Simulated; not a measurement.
**Response to strain in Mg2Ge**

Consider Mg$_{2}$Ge in the anti-fluorite structure (space group Fm-3m, No. 225; a = 6.421 Å). Axes: x, y, z lie along the cube axes.

Strains are applied to the cell and any free atomic positions relax.

The values are results of plane-wave PAW DFT at the PBE level (unnamed code 420 eV), no SOC, not measurements.

Candidates:
(a) uniaxial strain ε_zz = +1.50 %
(b) uniaxial strain ε_zz = −1.00 %
(c) uniaxial strain ε_zz = −2.50 %

Notes on the quantities. energy relative to the base: free energy F.

Order them by energy relative to the base, lowest first.

(b) uniaxial strain ε_zz = −1.00 % (+0.7 meV/atom), (a) uniaxial strain ε_zz = +1.50 % (+1.6 meV/atom), (c) uniaxial strain ε_zz = −2.50 % (+4.8 meV/atom)

Whether these cells are dynamically stable was not tested. All final runs are without spin polarisation.
